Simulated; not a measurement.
An input for (HgSe)6/(HgTe)6 zinc blende (001) superlattice on HgSe:

Input:
```yaml
crystal:
  lattice:
    - [4.427899068, 0.0, 0.0]
    - [0.0, 4.427899068, 0.0]
    - [0.0, 0.0, 39.474318509]
  atoms:
    - { symbol: Hg, position: [0.0, 0.0, 0.0] }
    - { symbol: Se, position: [0.5, 0.0, 0.0396285] }
    - { symbol: Hg, position: [0.5, 0.5, 0.0792569] }
    - { symbol: Se, position: [0.0, 0.5, 0.1188854] }
    - { symbol: Hg, position: [0.0, 0.0, 0.1585138] }
    - { symbol: Se, position: [0.5, 0.0, 0.1981423] }
    - { symbol: Hg, position: [0.5, 0.5, 0.2377707] }
    - { symbol: Se, position: [0.0, 0.5, 0.2773992] }
    - { symbol: Hg, position: [0.0, 0.0, 0.3170276] }
    - { symbol: Se, position: [0.5, 0.0, 0.3566561] }
    - { symbol: Hg, position: [0.5, 0.5, 0.3962845] }
    - { symbol: Se, position: [0.0, 0.5, 0.435913] }
    - { symbol: Hg, position: [0.0, 0.0, 0.4755414] }
    - { symbol: Te, position: [0.5, 0.0, 0.5192463] }
    - { symbol: Hg, position: [0.5, 0.5, 0.5629512] }
    - { symbol: Te, position: [0.0, 0.5, 0.6066561] }
    - { symbol: Hg, position: [0.0, 0.0, 0.6503609] }
    - { symbol: Te, position: [0.5, 0.0, 0.6940658] }
    - { symbol: Hg, position: [0.5, 0.5, 0.7377707] }
    - { symbol: Te, position: [0.0, 0.5, 0.7814756] }
    - { symbol: Hg, position: [0.0, 0.0, 0.8251805] }
    - { symbol: Te, position: [0.5, 0.0, 0.8688854] }
    - { symbol: Hg, position: [0.5, 0.5, 0.9125902] }
    - { symbol: Te, position: [0.0, 0.5, 0.9562951] }
basis:
  ecutwfc: 420
  ecutrho_ratio: 4
  xc_grid: 2
kpoints:
  mp_grid: { grid: [7, 7, 1] }
hamiltonian:
  xc: pbe
  dispersion: none
  pseudopotentials: { kind: paw }
scf:
  n_extra_bands: 28
  occupations: { method: fermi_dirac, width: 0.01 }
output:
  forces: true
  stress: true
  eigenstates:
    kpoints:
      - [0, 0, 0]
      - [0, 0, 0.5]
      - [0.5, 0.5, 0]
      - [0.5, 0, 0]
      - [0, 0.5, 0]
    e_range: [-4.0, 6.0]
    localisation: true
relax:
  f_tol: 0.02
  max_steps: 60
  cell: { fix: [a, b, angles], stress_tol: 0.08 }
```

All values below come from PBE (plane waves to 420 eV, PAW). No spin–orbit coupling. Its k-point mesh 7×7×1, Fermi–Dirac width 0.01 eV.

**Question.** Write the closing report of this run, without the band table and long remarks, to eight decimals at most.

**Answer.** 
```
SCF converged after 8 iterations
Free energy (F): -240459.863690 eV
Harris-Foulkes:  -240459.863690 eV  (|F-HF|=8.15e-10)
Internal energy: -240459.862997 eV  (E = F + TS)
E sigma→0 (E₀):  -240459.863344 eV
Entropy (-TS):   -0.000693 eV (-0.029 meV/atom)
Fermi energy:    8.028199 eV
--- Per-component energies (eV) ---
  E_band       = -10173.090635
  E_kinetic    = 9022.812199
  E_local      = -71725.727580  (includes V_loc(G=0)·N_el)
  E_nonlocal   = -4559.600782
  E_hartree    = 33848.994189
  E_xc         = -4006.632791
  E_vxc        = -4348.691504  (∫ρ·V_xc dr)
  E_paw        = -158776.026071  (= ΣΔE_a)
  E_vpaw       = -6259.876489  (= ΣTr[D̂ρ^β])
  E_aug_tail   = 0.006235  (compensation charges beyond the density's cutoff)
  E_ewald      = -44263.688396
  E_smearing   = -0.000693  (= −TS)
  E_closure    = 0.000000  (closes the sum)
  Σ components = -240459.863690   (vs F -240459.863690, Δ=0.00e0)
--- Forces (eV/Å), atoms counted from 1 ---
  atom   1  Hg     0.00000000    0.00000000     0.00271144
  atom   2  Se    0.00000000     0.00000000     0.00986217
  atom   3  Hg     0.00000000    0.00000000    -0.00844046
  atom   4  Se    0.00000000     0.00000000    -0.01892903
  atom   5  Hg     0.00000000    0.00000000    -0.00860751
  atom   6  Se    0.00000000     0.00000000    -0.00641113
  atom   7  Hg     0.00000000    0.00000000     0.00000000
  atom   8  Se    0.00000000     0.00000000     0.00641113
  atom   9  Hg     0.00000000    0.00000000     0.00860751
  atom  10  Se    0.00000000     0.00000000     0.01892903
  atom  11  Hg     0.00000000    0.00000000     0.00844046
  atom  12  Se    0.00000000     0.00000000    -0.00986217
  atom  13  Hg     0.00000000    0.00000000    -0.00271144
  atom  14  Te    0.00000000     0.00000000    -0.00608508
  atom  15  Hg    0.00000000     0.00000000     0.00009705
  atom  16  Te    0.00000000     0.00000000     0.00248601
  atom  17  Hg    0.00000000     0.00000000     0.00130357
  atom  18  Te    0.00000000     0.00000000     0.00096392
  atom  19  Hg    0.00000000     0.00000000    0.00000000
  atom  20  Te    0.00000000     0.00000000    -0.00096392
  atom  21  Hg    0.00000000     0.00000000    -0.00130357
  atom  22  Te    0.00000000     0.00000000    -0.00248601
  atom  23  Hg    0.00000000     0.00000000    -0.00009705
  atom  24  Te    0.00000000     0.00000000     0.00608508
  max |Σ_I F_I| component: 7.29e-17 eV/Å
--- Stress (GPa, compression-positive) ---
        1.258361       0.000000      0.000000
        0.000000       1.258361       0.000000
       0.000000       0.000000      -0.029997
  P = ⅓ Tr σ = 0.8289 GPa (8.289 kbar)
--- Relaxed structure (3 steps of the walk, 3 accepted, 1 SCFs on fresh bases) ---
  F+E_penalty+E_count = -240459.86369046 eV   max|allowed force component| = 1.893e-2 eV/Å   (the final SCF, on the basis selected at the relaxed cell)
  cell:  # Å, volume = 789.4578 Å³
    - [4.42789907, 0.0, 0.0]
    - [0.0, 4.42789907, 0.0]
    - [0.0, 0.0, 40.26553929]
  atoms:
    - { symbol: Hg, position: [0.0, 0.0, 0.00428496] }
    - { symbol: Se, position: [0.50000000, 0.0, 0.04336443] }
    - { symbol: Hg, position: [0.50000000, 0.50000000, 0.08260983] }
    - { symbol: Se, position: [0.0, 0.50000000, 0.12143875] }
    - { symbol: Hg, position: [0.0, 0.0, 0.16032160] }
    - { symbol: Se, position: [0.50000000, 0.0, 0.19904121] }
    - { symbol: Hg, position: [0.50000000, 0.50000000, 0.23777072] }
    - { symbol: Se, position: [0.0, 0.50000000, 0.27650022] }
    - { symbol: Hg, position: [0.0, 0.0, 0.31521983] }
    - { symbol: Se, position: [0.50000000, 0.0, 0.35410268] }
    - { symbol: Hg, position: [0.50000000, 0.50000000, 0.39293161] }
    - { symbol: Se, position: [0.0, 0.50000000, 0.43217701] }
    - { symbol: Hg, position: [0.0, 0.0, 0.47125647] }
    - { symbol: Te, position: [0.50000000, 0.0, 0.51571163] }
    - { symbol: Hg, position: [0.50000000, 0.50000000, 0.55990841] }
    - { symbol: Te, position: [0.0, 0.50000000, 0.60443757] }
    - { symbol: Hg, position: [0.0, 0.0, 0.64881386] }
    - { symbol: Te, position: [0.50000000, 0.0, 0.69331754] }
    - { symbol: Hg, position: [0.50000000, 0.50000000, 0.73777072] }
    - { symbol: Te, position: [0.0, 0.50000000, 0.78222389] }
    - { symbol: Hg, position: [0.0, 0.0, 0.82672758] }
    - { symbol: Te, position: [0.50000000, 0.0, 0.87110386] }
    - { symbol: Hg, position: [0.50000000, 0.50000000, 0.91563303] }
    - { symbol: Te, position: [0.0, 0.50000000, 0.95982980] }
```

Cost: around 19 core-minutes (rough).
